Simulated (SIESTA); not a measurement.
# Convergence study of the k-point mesh for P (Cm, 4 atoms in the cell)

```xyz
4
Lattice="1.6467 -5.2138 0.0000 1.6467 5.2138 0.0000 0.0000 0.0000 4.3581" Properties=species:S:1:pos:R:3 pbc="T T T"
P      1.6467     4.1533     4.0568
P      1.6467     1.0605     1.8278
P      1.6467    -1.0605     2.5303
P      1.6467    -4.1533     0.3513
```

Method of the run: GGA PBE, numerical atomic orbitals DZP, PseudoDojo PBE standard norm-conserving potentials (rewritten from UPF to PSML) (SIESTA).

Base settings: XC.functional = GGA; XC.authors = PBE; potentials = PseudoDojo PBE standard; PAO.BasisSize = DZP; PAO.EnergyShift = 0.005 Ry; MeshCutoff = 400 Ry; kgrid.MonkhorstPack = 4 4 3; OccupationFunction = FD; ElectronicTemperature = 0.05 eV; MaxSCFIterations = 150.

The second cell is the first with its lattice scaled by 0.98.

Only quantities that move along the ladder and can be compared are tabulated.

Core times come from one kind of shared machine, to one figure; runs under 30 s give none.

The starting cell has typed, rounded lattice constants, without a prior relaxation at this level. Its lattice was rescaled by up to half a per cent. One atom was moved a little off its site on purpose. Values carry the incompleteness of an atom-centred basis. In the base run, with a pressure of about 4 GPa the cell is away from its equilibrium volume at this level.

```csv
kgrid.MonkhorstPack,free energy less the last step's (meV/atom),energy of the compressed cell less the first (meV/atom),pressure (GPa),largest difference of a force vector from the last step's (eV/Å),core time / last (rough)
2 2 2,302.96,64.65,6.31,0.427,0.2
3 3 2,56.24,54.11,4.94,0.377,0.2
3 3 3,82.59,56.72,5.30,0.207,0.2
4 4 3,28.24,51.07,4.44,0.069,0.2
5 5 3,14.92,50.74,4.48,0.081,0.2
5 5 4,7.21,51.71,4.57,0.047,0.3
6 6 4,2.99,51.48,4.50,0.033,0.2
6 6 5,2.17,51.18,4.45,0.030,0.3
7 7 6,1.19,51.25,4.45,0.015,0.2
9 9 7,0.05,50.82,4.41,0.012,0.3
11 11 8,0.04,50.91,4.42,0.005,0.3
14 14 10,-0.03,51.05,4.43,0.003,0.4
15 15 11,-0.04,51.08,4.43,0.002,0.4
18 18 13,-0.01,51.10,4.44,0.001,0.6
23 23 16,0.00,51.12,4.44,0.000,1
```

Coarsest kgrid.MonkhorstPack that holds the free energy within 2 meV/atom of the last step, with all finer ones: 7 7 6, at about 0.2 of the last step's time; the step before is off by 2.2 meV/atom.

Coarsest kgrid.MonkhorstPack that holds the pressure within 0.2 GPa of the last step, with all finer ones: 4 4 3, at about 0.2 of the last step's time; the step before is off by 0.86 GPa.

Coarsest kgrid.MonkhorstPack that holds the forces within 0.01 eV/Å of the last step, with all finer ones: 11 11 8, at about 0.3 of the last step's time; the step before is off by 0.012 eV/Å.

The energy difference between the two cells stays within 1 meV/atom of the last step's from 4 4 3 on, the total only from 9 9 7 on: much of the error is common to both cells and cancels.
